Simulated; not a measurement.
Start of a relaxation of (Al,Ti)N alloy cell Al19Ti8N27 (rock salt start), prepared with a machine-learned potential:

```yaml
crystal:
  lattice:
    - [-0.00975, 6.21260, 6.20037]
    - [6.22384, -0.01927, 6.20988]
    - [6.20845, 6.20673, -0.00388]
  atoms:
    - { symbol: Al, position: [0.99542, 0.00348, 0.00212] }
    - { symbol: Ti, position: [0.99107, 0.99579, 0.34770] }
    - { symbol: Ti, position: [0.00392, 0.99723, 0.66026] }
    - { symbol: Al, position: [0.99790, 0.33156, 0.00457] }
    - { symbol: Al, position: [0.00439, 0.33497, 0.32838] }
    - { symbol: Al, position: [0.99947, 0.33270, 0.66732] }
    - { symbol: Al, position: [0.00924, 0.66312, 0.00121] }
    - { symbol: Al, position: [0.00610, 0.65927, 0.33294] }
    - { symbol: Ti, position: [0.99403, 0.67571, 0.67183] }
    - { symbol: Al, position: [0.32768, 0.00683, 0.00250] }
    - { symbol: Al, position: [0.32959, 0.00524, 0.32723] }
    - { symbol: Ti, position: [0.33021, 0.99510, 0.66648] }
    - { symbol: Al, position: [0.33473, 0.33428, 0.99843] }
    - { symbol: Al, position: [0.33320, 0.33297, 0.33316] }
    - { symbol: Al, position: [0.33102, 0.33608, 0.66693] }
    - { symbol: Ti, position: [0.34377, 0.66961, 0.99358] }
    - { symbol: Al, position: [0.33346, 0.66113, 0.33715] }
    - { symbol: Al, position: [0.33892, 0.66163, 0.66249] }
    - { symbol: Al, position: [0.66400, 0.00870, 0.99359] }
    - { symbol: Ti, position: [0.66292, 0.99394, 0.33886] }
    - { symbol: Al, position: [0.65290, 0.00981, 0.67073] }
    - { symbol: Al, position: [0.67010, 0.33040, 0.99995] }
    - { symbol: Al, position: [0.66263, 0.33093, 0.33642] }
    - { symbol: Al, position: [0.66728, 0.33451, 0.66349] }
    - { symbol: Ti, position: [0.66759, 0.66687, 0.00255] }
    - { symbol: Ti, position: [0.66992, 0.66971, 0.32354] }
    - { symbol: Al, position: [0.67325, 0.65759, 0.66797] }
    - { symbol: N, position: [0.16945, 0.17216, 0.16230] }
    - { symbol: N, position: [0.16756, 0.17926, 0.48489] }
    - { symbol: N, position: [0.15874, 0.17287, 0.84059] }
    - { symbol: N, position: [0.16707, 0.49457, 0.16937] }
    - { symbol: N, position: [0.17050, 0.49400, 0.49716] }
    - { symbol: N, position: [0.17477, 0.49601, 0.83724] }
    - { symbol: N, position: [0.16709, 0.83237, 0.16909] }
    - { symbol: N, position: [0.18876, 0.82453, 0.49141] }
    - { symbol: N, position: [0.16178, 0.82536, 0.84001] }
    - { symbol: N, position: [0.49566, 0.17284, 0.15859] }
    - { symbol: N, position: [0.49586, 0.17789, 0.50203] }
    - { symbol: N, position: [0.49633, 0.17259, 0.83221] }
    - { symbol: N, position: [0.50027, 0.48651, 0.18082] }
    - { symbol: N, position: [0.49574, 0.49537, 0.50312] }
    - { symbol: N, position: [0.51000, 0.49332, 0.82552] }
    - { symbol: N, position: [0.48862, 0.85088, 0.16220] }
    - { symbol: N, position: [0.49642, 0.82133, 0.50639] }
    - { symbol: N, position: [0.50374, 0.84517, 0.82868] }
    - { symbol: N, position: [0.83126, 0.17621, 0.15856] }
    - { symbol: N, position: [0.81566, 0.18053, 0.50192] }
    - { symbol: N, position: [0.82899, 0.17096, 0.83746] }
    - { symbol: N, position: [0.85010, 0.48763, 0.16432] }
    - { symbol: N, position: [0.84171, 0.49167, 0.50275] }
    - { symbol: N, position: [0.83374, 0.48803, 0.83424] }
    - { symbol: N, position: [0.84968, 0.83186, 0.15571] }
    - { symbol: N, position: [0.82334, 0.82170, 0.51048] }
    - { symbol: N, position: [0.82244, 0.84520, 0.84157] }
```

All values below come from PBE (plane waves to 420 eV, PAW). Spin–orbit coupling is left out; the runs are not spin-polarised. Its k-point mesh 3×3×3, Fermi–Dirac width 0.05 eV.

Held fixed: nothing of the cell; free forces relaxed under 0.03 eV/Å.

Q: What does it relax into, and how much energy is released?

A: The energy falls by 0.412 eV, and the end has space group P1.

```yaml
crystal:
  lattice:
    - [-0.01245, 6.19832, 6.20289]
    - [6.22401, -0.01723, 6.20770]
    - [6.21065, 6.18982, -0.00393]
  atoms:
    - { symbol: Al, position: [0.99639, 0.00493, 0.00008] }
    - { symbol: Ti, position: [0.99219, 0.99327, 0.34555] }
    - { symbol: Ti, position: [0.00385, 0.98961, 0.66518] }
    - { symbol: Al, position: [0.00018, 0.33213, 0.00117] }
    - { symbol: Al, position: [0.00144, 0.33330, 0.33181] }
    - { symbol: Al, position: [0.00104, 0.33177, 0.66759] }
    - { symbol: Al, position: [0.00369, 0.66199, 0.00336] }
    - { symbol: Al, position: [0.00729, 0.65855, 0.33199] }
    - { symbol: Ti, position: [0.99240, 0.68022, 0.66646] }
    - { symbol: Al, position: [0.32850, 0.00748, 0.00253] }
    - { symbol: Al, position: [0.33000, 0.00490, 0.32912] }
    - { symbol: Ti, position: [0.33815, 0.99081, 0.66489] }
    - { symbol: Al, position: [0.33216, 0.33391, 0.00085] }
    - { symbol: Al, position: [0.33354, 0.33384, 0.33262] }
    - { symbol: Al, position: [0.33107, 0.33483, 0.66597] }
    - { symbol: Ti, position: [0.33797, 0.67535, 0.99166] }
    - { symbol: Al, position: [0.33446, 0.66309, 0.33529] }
    - { symbol: Al, position: [0.33577, 0.65966, 0.66578] }
    - { symbol: Al, position: [0.66546, 0.00689, 0.99691] }
    - { symbol: Ti, position: [0.66752, 0.99340, 0.34073] }
    - { symbol: Al, position: [0.65822, 0.00966, 0.66878] }
    - { symbol: Al, position: [0.66799, 0.33067, 0.00165] }
    - { symbol: Al, position: [0.66563, 0.33497, 0.33259] }
    - { symbol: Al, position: [0.66710, 0.33278, 0.66685] }
    - { symbol: Ti, position: [0.66909, 0.66956, 0.99289] }
    - { symbol: Ti, position: [0.66489, 0.67678, 0.33010] }
    - { symbol: Al, position: [0.67258, 0.65710, 0.66718] }
    - { symbol: N, position: [0.16876, 0.17024, 0.16417] }
    - { symbol: N, position: [0.16720, 0.17533, 0.49014] }
    - { symbol: N, position: [0.16248, 0.16943, 0.83859] }
    - { symbol: N, position: [0.16439, 0.49702, 0.16933] }
    - { symbol: N, position: [0.17031, 0.49683, 0.49541] }
    - { symbol: N, position: [0.17087, 0.49602, 0.83757] }
    - { symbol: N, position: [0.16717, 0.83283, 0.16651] }
    - { symbol: N, position: [0.18701, 0.82653, 0.49190] }
    - { symbol: N, position: [0.16123, 0.82654, 0.83878] }
    - { symbol: N, position: [0.49579, 0.17005, 0.16281] }
    - { symbol: N, position: [0.49974, 0.17602, 0.50029] }
    - { symbol: N, position: [0.49840, 0.16781, 0.83402] }
    - { symbol: N, position: [0.49992, 0.49195, 0.17499] }
    - { symbol: N, position: [0.49758, 0.49600, 0.50291] }
    - { symbol: N, position: [0.50503, 0.49662, 0.82853] }
    - { symbol: N, position: [0.49174, 0.84344, 0.16588] }
    - { symbol: N, position: [0.49447, 0.82381, 0.50728] }
    - { symbol: N, position: [0.50676, 0.84117, 0.82588] }
    - { symbol: N, position: [0.83314, 0.17479, 0.15910] }
    - { symbol: N, position: [0.82255, 0.17589, 0.50097] }
    - { symbol: N, position: [0.82941, 0.17076, 0.83722] }
    - { symbol: N, position: [0.84277, 0.49265, 0.16566] }
    - { symbol: N, position: [0.83788, 0.49665, 0.50201] }
    - { symbol: N, position: [0.83260, 0.49048, 0.83381] }
    - { symbol: N, position: [0.84505, 0.83294, 0.15710] }
    - { symbol: N, position: [0.82476, 0.82443, 0.50880] }
    - { symbol: N, position: [0.82444, 0.84233, 0.84077] }
```
